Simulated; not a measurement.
A 53-atom cell of Nb vacancy + Zr on the Nb site in bcc Nb, charge 0, off equilibrium (a step of a relaxation). The numbers are results of PBE, PAW (plane waves to 420 eV), not measurements. 4×4×4 shifted k-points, no spin polarisation. The relaxation began from host sites. No random moves were made, so the site's symmetry is held.

```
53
Lattice="9.933 0.000 0.000 0.000 9.933 0.000 0.000 0.000 9.933" Properties=species:S:1:pos:R:3 pbc="T T T"
Zr     1.655     1.655     1.655
Nb     0.000     0.000     3.311
Nb     1.655     1.655     4.966
Nb     0.000     0.000     6.622
Nb     1.655     1.655     8.277
Nb     0.000     3.311     0.000
Nb     1.655     4.966     1.655
Nb     0.000     3.311     3.311
Nb     1.655     4.966     4.966
Nb     0.000     3.311     6.622
Nb     1.655     4.966     8.277
Nb     0.000     6.622     0.000
Nb     1.655     8.277     1.655
Nb     0.000     6.622     3.311
Nb     1.655     8.277     4.966
Nb     0.000     6.622     6.622
Nb     1.655     8.277     8.277
Nb     3.311     0.000     0.000
Nb     4.966     1.655     1.655
Nb     3.311     0.000     3.311
Nb     4.966     1.655     4.966
Nb     3.311     0.000     6.622
Nb     4.966     1.655     8.277
Nb     3.311     3.311     0.000
Nb     4.966     4.966     1.655
Nb     3.311     3.311     3.311
Nb     4.966     4.966     4.966
Nb     3.311     3.311     6.622
Nb     4.966     4.966     8.277
Nb     3.311     6.622     0.000
Nb     4.966     8.277     1.655
Nb     3.311     6.622     3.311
Nb     4.966     8.277     4.966
Nb     3.311     6.622     6.622
Nb     4.966     8.277     8.277
Nb     6.622     0.000     0.000
Nb     8.277     1.655     1.655
Nb     6.622     0.000     3.311
Nb     8.277     1.655     4.966
Nb     6.622     0.000     6.622
Nb     8.277     1.655     8.277
Nb     6.622     3.311     0.000
Nb     8.277     4.966     1.655
Nb     6.622     3.311     3.311
Nb     8.277     4.966     4.966
Nb     6.622     3.311     6.622
Nb     8.277     4.966     8.277
Nb     6.622     6.622     0.000
Nb     8.277     8.277     1.655
Nb     6.622     6.622     3.311
Nb     8.277     8.277     4.966
Nb     6.622     6.622     6.622
Nb     8.277     8.277     8.277
```

Q: Which atoms (counted from 1) feel the largest forces, and how much energy is released by the end of this relaxation?

A: 
| atom | Fx | Fy | Fz | size (eV/Å) |
|---|---|---|---|---|
| Zr1 | -0.45 | -0.45 | -0.45 | 0.78 |
| Nb2 | -0.30 | -0.30 | 0.53 | 0.68 |
| Nb6 | -0.30 | 0.53 | -0.30 | 0.68 |
| Nb18 | 0.53 | -0.30 | -0.30 | 0.68 |
| Nb26 | 0.26 | 0.26 | 0.26 | 0.46 |
Relaxation lowers the energy by 0.53 eV.
